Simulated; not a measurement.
Base system: Cd in the hcp (Mg type) structure (space group P6_3/mmc, No. 194; a = 2.962 Å, c = 5.801 Å; close-packed planes stacked along the Cartesian z axis).

All numbers come from r2SCAN (PAW; 500 eV plane waves; without spin-orbit coupling), earlier PAW set.

One change was made to it. Results:

The density drops by 1.26 g/cm³, from 8.47 g/cm³ to 7.21 g/cm³; the c/a ratio falls by 0.3109 to 1.648; the shortest interatomic distance goes up by 37.2 pm to 333.4 pm.

Q: Name the change that was made.
(A) Cd → In
(B) Cd → Ta
(C) Cd → Te

A: A, Cd → In. For comparison, the density in the other runs: Cd → Ta gives 16.25 g/cm³; Cd → Te gives 6.13 g/cm³.

Stability against distortions was not tested. As relaxed here, Te is a hypothetical phase, not in the database extracts checked. For In and Ta in this form, whether it has been made was not checked. All final runs are without spin polarisation. Te changed shape or symmetry markedly on relaxing and may have left the parent's structure type. No dispersion term is included. This is not the structure that In has at room temperature and ambient pressure. This is not the structure that Ta has at room temperature and ambient pressure.
